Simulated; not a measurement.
BeRh: response to strain

Consider BeRh in the CsCl type structure (space group Pm-3m, No. 221; a cell from a computed database, its experimental status unchecked; relaxed with 0.1 eV smearing).

```xyz
2
Lattice="2.7534 0.0000 0.0000 0.0000 2.7534 0.0000 0.0000 0.0000 2.7534" Properties=species:S:1:pos:R:3 pbc="T T T"
Be     0.0000     0.0000     0.0000
Rh     1.3767     1.3767     1.3767
```

Cartesian axes are those of the cell as printed.

Strains are applied to the cell and any free atomic positions relax; under biaxial strain the out-of-plane vector relaxes too.

Computed with PBEsol (PAW; 420 eV plane waves; without spin-orbit coupling).

Notes on the quantities. energy relative to the base: free energy F.

```json
[
 {"variant": "base", "shortest interatomic distance": "2.385 Å", "energy relative to the base": "0 meV/atom", "space group": "Pm-3m (No. 221)"},
 {"variant": "biaxial strain +3.53 %, plane normal [001], relaxed out of plane", "shortest interatomic distance": "?", "energy relative to the base": "?", "space group": "P4/mmm (No. 123)"},
 {"variant": "biaxial strain −0.50 %, plane normal [110], relaxed out of plane", "shortest interatomic distance": "2.373 Å", "energy relative to the base": "+0.7 meV/atom", "space group": "Cmmm (No. 65)"},
 {"variant": "uniaxial strain ε_xx = +1.77 %", "shortest interatomic distance": "2.399 Å", "energy relative to the base": "+4.0 meV/atom", "space group": "P4/mmm (No. 123)"},
 {"variant": "uniaxial strain ε_xx = +2.11 %", "shortest interatomic distance": "2.401 Å", "energy relative to the base": "+5.6 meV/atom", "space group": "P4/mmm (No. 123)"},
 {"variant": "uniaxial strain ε_zz = +4.43 %", "shortest interatomic distance": "2.420 Å", "energy relative to the base": "+23 meV/atom", "space group": "P4/mmm (No. 123)"}
]
```

Task: Complete the table.

Result: 
- biaxial strain +3.53 %, plane normal [001], relaxed out of plane, shortest interatomic distance: 2.425 Å
- biaxial strain +3.53 %, plane normal [001], relaxed out of plane, energy relative to the base: +34 meV/atom

Whether these cells are dynamically stable was not tested. The final runs are not spin-polarised.
